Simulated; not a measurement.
Seebeck coefficient (μV/K, mean over directions) of p-type PbI2 (P-3m1) against carrier density, PBEsol+D3BJ with spin-orbit coupling, rigid bands. Computed gap 1.15 eV; densities at which minority carriers matter at this gap, or further valleys turn the trend, are left out. Conductivity mass 0.38 mₑ (harmonic mean over directions), N_v = 5.3e18 cm⁻³ at 300 K.

```tsv
hole density	300 K	500 K
1e16 cm⁻³	754	863
1e17 cm⁻³	556	665
1e18 cm⁻³	360	468
3e18 cm⁻³	269	376
1e19 cm⁻³	[?]	[?]
3e19 cm⁻³	118	212
1e20 cm⁻³	95	167
3e20 cm⁻³	93	[?]
1e21 cm⁻³	55	93
```

**Question.** Complete the blanks.

**Answer.** 
- 1e19 cm⁻³, 300 K: 179
- 1e19 cm⁻³, 500 K: 282
- 3e20 cm⁻³, 500 K: 139

Rigid bands with a gap fixed in temperature, one relaxation time for all states, no polarons or phonon drag, and whether or not such doping can be reached. Geometry: cell and atoms relaxed with PBEsol+D3(BJ).

PBEsol with a dispersion correction tends to overbind, so the cell can be several per cent short, in bad cases over ten, which usually narrows a gap: PbI2 (P-3m1).
